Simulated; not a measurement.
Start from YN in the rock salt structure (space group Fm-3m, No. 225; a = 4.856 Å). Axes: x, y, z lie along the cube axes.

Structures relaxed with PBEsol, no SOC.

Base:

Simulated powder pattern, Cu Kα1, λ = 1.54056 Å (kinematic, ideal powder, no thermal factors, no anomalous dispersion; the 8 strongest lines at most, above 2 %, up to 2θ = 90°):

| 2θ (°) | I/Imax (%) | hkl |
|---|---|---|
| 31.89 | 100 | (111) |
| 36.99 | 93 | (200) |
| 53.31 | 61 | (220) |
| 63.48 | 44 | (311) |
| 66.66 | 20 | (222) |
| 78.76 | 9.3 | (400) |
| 87.48 | 20 | (331) |

After one change:

Simulated powder pattern, Cu Kα1, λ = 1.54056 Å (kinematic, ideal powder, no thermal factors, no anomalous dispersion; the 8 strongest lines at most, above 2 %, up to 2θ = 90°):

```
2θ (°)  I/Imax (%)
------  ----------
31.63          100
36.06           33
36.99           60
52.62           42
53.31           20
62.08           15
63.33           29
66.06           20
```

**Question.** What was done to the base?
A. uniaxial strain ε_zz = −0.50 %
B. uniaxial strain ε_zz = +2.50 %
C. uniaxial strain ε_zz = −2.50 %
D. uniaxial strain ε_zz = +2.00 %

**Answer.** B, uniaxial strain ε_zz = +2.50 %. Its volume per atom is 14.67 Å³ against 14.31 Å³, and its space group is I4/mmm (No. 139).

No phonon test of stability was made. The final runs are not spin-polarised.
